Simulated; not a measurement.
Consider a 24-atom cell of (Hf,Zr,Si)OO started in the polar orthorhombic (Pca2_1) structure, site fractions Hf 0.375, Zr 0.250, Si 0.375, short-range order -0.19 among the nearest mixed sites of the first mixed sublattice (0 is random, a negative value favours unlike neighbours), space group P1 at the end, its cell sheared by up to 5° against the end member's. Its start:

```
CELL_PARAMETERS angstrom
     -0.42066     4.58682     4.91152
     -0.13215    -4.83331     5.16074
      5.81560    -4.84896    -0.14215
ATOMIC_POSITIONS crystal
  Hf 0.21469 0.98296 0.04119
  Hf 0.71770 0.44164 0.04310
  Zr 0.13600 0.55641 0.89729
  Si 0.68075 0.00067 0.97066
  Si 0.67750 0.04107 0.38375
  Hf 0.21439 0.50346 0.44297
  Si 0.76535 0.37943 0.52763
  Zr 0.28265 0.94651 0.56811
  O  0.39396 0.00793 0.34646
  O  0.86378 0.48188 0.35862
  O  0.32542 0.60666 0.69180
  O  0.75792 0.12848 0.59374
  O  0.50009 0.32775 0.14362
  O  0.01112 0.85223 0.16534
  O  0.02879 0.31195 0.79155
  O  0.63832 0.79966 0.89399
  O  0.83614 0.76888 0.59087
  O  0.37084 0.17399 0.67748
  O  0.92087 0.10375 0.36173
  O  0.49739 0.54970 0.41104
  O  0.24103 0.82050 0.89276
  O  0.73055 0.24436 0.91332
  O  0.57561 0.97209 0.14000
  O  0.07112 0.45006 0.15298
```

Values marked by level come from PBE (plane waves to 420 eV, PAW); PBE with spin-orbit coupling (plane waves to 420 eV, PAW); HSE06 (plane waves to 420 eV, PAW). Geometries and values that name no level are of the first. Values not marked SOC have no spin–orbit coupling; PBE gaps are too small against experiment. Its k-point mesh 4×4×4, Fermi–Dirac width 0.01 eV. HSE06 ran on meshes of its own (3×3×3); its edges and gaps are taken over the mesh and over extra points off it, mostly where PBE has its edges.

Problem. Predict the alloy's volume, bond lengths and gap.

Solution. 
```
Quantity                                                                                                                                                                                                                             Value
--------------------------------------------------------  --------------------------------------------------------------------------------------------------------------------------------------------------------------------------------
volume per atom                                                                                                                                                                                                                   11.21 Å³
Hf–O bonds (within 1.22 times the sum of covalent radii)                                                                                                                                      2.193 Å on average, from 1.956 to 2.809 (20)
O–Si bonds (within 1.22 times the sum of covalent radii)                                                                                                                                      1.759 Å on average, from 1.648 to 1.945 (15)
O–Zr bonds (within 1.22 times the sum of covalent radii)                                                                                                                                      2.141 Å on average, from 1.937 to 2.593 (12)
check of the structure type                               not passed: over a tenth of the atoms count other neighbours than the ideal type within 1.2 times their shortest bond (scaled by covalent radii), so no mixing enthalpy is given
PBE gap over the mesh and listed points off it                                                                                                                                                                                     3.98 eV
HSE06 gap (3×3×3 mesh)                                                                                                                                                                                                             5.62 eV
PBE+SOC gap over the mesh and listed points off it                                                                                                                                                                                 3.97 eV
```
